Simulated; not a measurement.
Subject: the energy of configuration A over configuration B. The value is E(A) − E(B).

Cell A: a periodic stack of composition InNi16Si95, 3.09 g/cm³, strained in plane, with a, b and their angle held at those of Si (diamond, Fd-3m); spin state with PBE: no moments, k-point mesh 6×6×1.
```
CELL_PARAMETERS angstrom
      7.73573     0.00000     0.00016
     -3.86787     6.69934    -0.00016
      1.93473    -1.11701    38.53658
ATOMIC_POSITIONS crystal
  Si 0.33654 0.16346 0.98090
  Ni 0.99955 0.00037 0.00234
  Si 0.16366 0.33634 0.01780
  Si 0.48979 0.01021 0.06117
  Ni 0.15315 0.34685 0.08101
  Si 0.31681 0.18319 0.10026
  Si 0.14299 0.35701 0.14215
  Ni 0.30664 0.19336 0.16135
  Si 0.46977 0.03023 0.18145
  Si 0.29731 0.20269 0.22430
  Ni 0.45994 0.04006 0.24053
  Si 0.12374 0.37626 0.25771
  In 0.11270 0.38730 0.32427
  Si 0.28659 0.21341 0.34674
  Si 0.26755 0.23245 0.40781
  Si 0.42837 0.07163 0.43002
  Si 0.41820 0.08180 0.49096
  Si 0.08173 0.41827 0.50980
  Si 0.07145 0.42855 0.57137
  Si 0.23460 0.26540 0.59200
  Si 0.22434 0.27566 0.65351
  Si 0.38768 0.11232 0.67396
  Si 0.37741 0.12259 0.73546
  Si 0.04060 0.45940 0.75607
  Si 0.03035 0.46965 0.81752
  Si 0.19367 0.30633 0.83788
  Si 0.18339 0.31661 0.89942
  Si 0.34651 0.15349 0.91973
  Si 0.33657 0.66364 0.98089
  Ni 0.99956 0.50044 0.00233
  Si 0.16398 0.83647 0.01775
  Si 0.48973 0.51020 0.06127
  Ni 0.15327 0.84688 0.08090
  Si 0.31681 0.68380 0.10026
  Si 0.14336 0.85714 0.14194
  Ni 0.30664 0.69392 0.16135
  Si 0.47090 0.53068 0.18099
  Si 0.29731 0.70669 0.22430
  Ni 0.46160 0.54076 0.24001
  Si 0.12338 0.87726 0.26241
  Si 0.11165 0.88674 0.32411
  Si 0.28658 0.74634 0.34674
  Si 0.26755 0.73888 0.40782
  Si 0.42884 0.57126 0.42760
  Si 0.41857 0.58156 0.48927
  Si 0.08014 0.91761 0.51029
  Si 0.07038 0.92811 0.57174
  Si 0.23461 0.76517 0.59199
  Si 0.22435 0.77546 0.65350
  Si 0.38738 0.61224 0.67410
  Si 0.37718 0.62253 0.73557
  Si 0.04067 0.95933 0.75596
  Si 0.03041 0.96958 0.81745
  Si 0.19355 0.80637 0.83797
  Si 0.18337 0.81669 0.89954
  Si 0.34654 0.65309 0.91971
  Si 0.83636 0.16343 0.98089
  Ni 0.49958 0.00042 0.00233
  Si 0.66353 0.33602 0.01775
  Si 0.98980 0.01027 0.06127
  Ni 0.65312 0.34673 0.08090
  Si 0.81620 0.18319 0.10026
  Si 0.64286 0.35664 0.14194
  Ni 0.80608 0.19336 0.16135
  Si 0.96932 0.02910 0.18099
  Si 0.79331 0.20269 0.22430
  Ni 0.95924 0.03840 0.24001
  Si 0.62274 0.37662 0.26241
  Si 0.61326 0.38835 0.32411
  Si 0.75366 0.21342 0.34674
  Si 0.76112 0.23245 0.40782
  Si 0.92874 0.07116 0.42760
  Si 0.91844 0.08143 0.48927
  Si 0.58239 0.41986 0.51029
  Si 0.57189 0.42962 0.57174
  Si 0.73483 0.26539 0.59199
  Si 0.72454 0.27565 0.65350
  Si 0.88776 0.11262 0.67410
  Si 0.87747 0.12282 0.73557
  Si 0.54067 0.45933 0.75596
  Si 0.53042 0.46959 0.81745
  Si 0.69363 0.30645 0.83797
  Si 0.68331 0.31663 0.89954
  Si 0.84691 0.15346 0.91971
  Si 0.83645 0.66355 0.98105
  Ni 0.49963 0.50045 0.00234
  Si 0.66352 0.83648 0.01775
  Si 0.98980 0.51020 0.06127
  Ni 0.65311 0.84689 0.08090
  Si 0.81665 0.68335 0.09998
  Si 0.64286 0.85714 0.14194
  Ni 0.80653 0.69347 0.16089
  Si 0.96931 0.53069 0.18099
  Si 0.79595 0.70405 0.22450
  Ni 0.95924 0.54076 0.24001
  Si 0.62274 0.87726 0.26241
  Si 0.61325 0.88675 0.32411
  Si 0.77583 0.72417 0.34539
  Si 0.76554 0.73446 0.40703
  Si 0.92873 0.57127 0.42760
  Si 0.91844 0.58156 0.48927
  Si 0.58239 0.91761 0.51029
  Si 0.57189 0.92811 0.57173
  Si 0.73458 0.76542 0.59250
  Si 0.72434 0.77566 0.65386
  Si 0.88778 0.61222 0.67408
  Si 0.87749 0.62251 0.73554
  Si 0.54062 0.95938 0.75600
  Si 0.53035 0.96965 0.81750
  Si 0.69369 0.80631 0.83793
  Si 0.68336 0.81664 0.89951
  Si 0.84663 0.65337 0.91978
```

Cell B: a periodic stack of composition InNi16Si95, 3.09 g/cm³, strained in plane, with a, b and their angle held at those of Si (diamond, Fd-3m); spin state with PBE: no moments, k-point mesh 6×6×1.
```xyz
112
Lattice="7.7357 0.0000 0.0002 -3.8679 6.6993 -0.0002 1.9349 -1.1171 38.5656" Properties=species:S:1:pos:R:3 pbc="T T T"
Si     3.8674     0.0003    37.8594
Ni    -0.0005     0.0010     0.1272
Si    -0.0007     2.2335     0.7213
Si     3.8678     0.0000     2.3935
Ni    -0.0002     2.2332     3.1594
Si     1.9339     1.1166     3.8958
Si     0.0003     2.2329     5.5108
Ni     1.9344     1.1163     6.2468
Si     3.8675     0.0002     7.0108
Si     1.9348     1.1161     8.6852
Ni     3.8676     0.0002     9.2799
Si     0.0020     2.2320    10.1142
Si     0.0031     2.2313    12.4759
Si     1.9352     1.1158    13.2644
Si     1.9350     1.1159    15.6425
Si     3.8713    -0.0020    16.4294
Si     3.8716    -0.0022    18.8078
Si    -0.0278     2.2492    19.5625
Si    -0.1083     2.2956    21.9109
In     1.9346     1.1162    22.8654
Si     1.9344     1.1163    25.3985
Si     3.8893    -0.0124    26.0468
Si     3.8932    -0.0146    28.4141
Si    -0.0008     2.2336    29.1726
Si    -0.0024     2.2345    31.5493
Si     1.9341     1.1165    32.3344
Si     1.9339     1.1166    34.7119
Si     3.8665     0.0008    35.4978
Si     1.9345     3.3482    37.8590
Ni    -1.9337     3.3495     0.1267
Si    -1.9333     5.5835     0.7197
Si     1.9334     3.3494     2.3965
Ni    -1.9337     5.5828     3.1573
Si    -0.0004     4.4662     3.8971
Si    -1.9333     5.5825     5.5098
Ni     0.0000     4.4659     6.2495
Si     1.9343     3.3487     7.0105
Si    -0.0008     4.4651     8.6874
Ni     1.9346     3.3481     9.2796
Si    -1.9333     5.5840    10.1143
Si    -1.9327     5.5842    12.4759
Si     0.0071     4.4689    13.2431
Si     0.0105     4.4711    15.6147
Si     1.9349     3.3518    16.4293
Si     1.9348     3.3525    18.8077
Si    -1.9331     5.5491    19.5623
Si    -1.9332     5.4566    21.9106
Si     0.0000     4.4655    22.8047
Si    -0.0002     4.4655    25.1976
Si     1.9344     3.3736    26.0467
Si     1.9343     3.3784    28.4141
Si    -1.9336     5.5813    29.1724
Si    -1.9337     5.5797    31.5491
Si    -0.0062     4.4625    32.3556
Si    -0.0043     4.4638    34.7276
Si     1.9340     3.3482    35.4976
Si     7.7373     0.0003    37.8592
Ni     3.8674     0.0002     0.1229
Si     3.8676     2.2323     0.7199
Si     7.7357     0.0006     2.3967
Ni     3.8680     2.2329     3.1575
Si     5.8017     1.1169     3.8973
Si     3.8684     2.2327     5.5100
Ni     5.8021     1.1168     6.2497
Si     7.7368     0.0002     7.0107
Si     5.8024     1.1178     8.6876
Ni     7.7374     0.0002     9.2798
Si     3.8671     2.2319    10.1145
Si     3.8673     2.2314    12.4761
Si     5.8030     1.1090    13.2433
Si     5.8029     1.1050    15.6149
Si     7.7344    -0.0020    16.4295
Si     7.7338    -0.0022    18.8079
Si     3.8975     2.2492    19.5625
Si     3.9775     2.2956    21.9108
Si     5.8024     1.1169    22.8049
Si     5.8023     1.1171    25.1978
Si     7.7153    -0.0124    26.0469
Si     7.7111    -0.0146    28.4143
Si     3.8694     2.2336    29.1726
Si     3.8707     2.2345    31.5493
Si     5.8019     1.1238    32.3558
Si     5.8018     1.1215    34.7278
Si     7.7370     0.0007    35.4978
Si     5.8024     3.3493    37.8698
Ni     1.9328     3.3496     0.1272
Si     1.9324     5.5837     0.7202
Si     5.8023     3.3494     2.3961
Ni     1.9336     5.5830     3.1583
Si     3.8681     4.4661     3.8966
Si     1.9341     5.5827     5.5108
Ni     3.8687     4.4658     6.2491
Si     5.8022     3.3495     7.0147
Si     3.8700     4.4650     8.6872
Ni     5.8025     3.3493     9.2856
Si     1.9346     5.5824    10.0995
Si     1.9353     5.5820    12.4545
Si     3.8633     4.4689    13.2434
Si     3.8595     4.4710    15.6150
Si     5.8029     3.3490    16.3529
Si     5.8027     3.3491    18.6981
Si     1.9348     5.5823    19.6113
Si     1.9346     5.5824    21.9891
Si     3.8691     4.4655    22.8048
Si     3.8691     4.4655    25.1977
Si     5.8023     3.3494    25.9916
Si     5.8022     3.3495    28.3721
Si     1.9343     5.5826    29.2523
Si     1.9341     5.5827    31.6044
Si     3.8744     4.4625    32.3555
Si     3.8720     4.4638    34.7275
Si     5.8016     3.3498    35.5133
```

Plane-wave PAW calculations with the program, its default PAW set, cutoff 420 eV, 500 eV for r2SCAN. The structures are at rest with PBE, within the held lattices; other levels are single points on them. Neutral cells; Fermi-Dirac smearing of at most 0.10 eV in the solids, energies taken to zero width. The lattices are those relaxed with PBE or held as stated, so at other levels the solids can be strained, which adds to the spread. Larger cells are relaxed from a start prepared with the learned potential CHGNet, on a coarser mesh till forces fall under 0.03 eV/Å, which some starts already meet. A dispersion term (D3(BJ), or D4 for r2SCAN) was computed beside these levels and is taken off wherever the name lacks it. The PAW files were made for PBE and serve at the other functionals too. Space groups of crystals are read within 0.01 Å. No zero-point or thermal terms. Cells are local rest points, mostly with their start's symmetry. Spin-orbit coupling is left out. Values are for these cell sizes. Cell A has symmetry Cm within 0.02 Å and got no random move, so less symmetric positions, which may lie lower, weren't tried. Cell B has symmetry Cm within 0.02 Å and got no random move, so less symmetric positions, which may lie lower, weren't tried.

Question: Give the value at the level r2SCAN.

Answer: -0.20 eV for A less B, so A lies lower.

Question: List the value at the remaining levels and say how far they part.

Answer: 
```tsv
Method	value (eV)	less r2SCAN
PBE	-0.17	0.03
```

The levels shown span only 0.03 eV, too little to tell them apart.
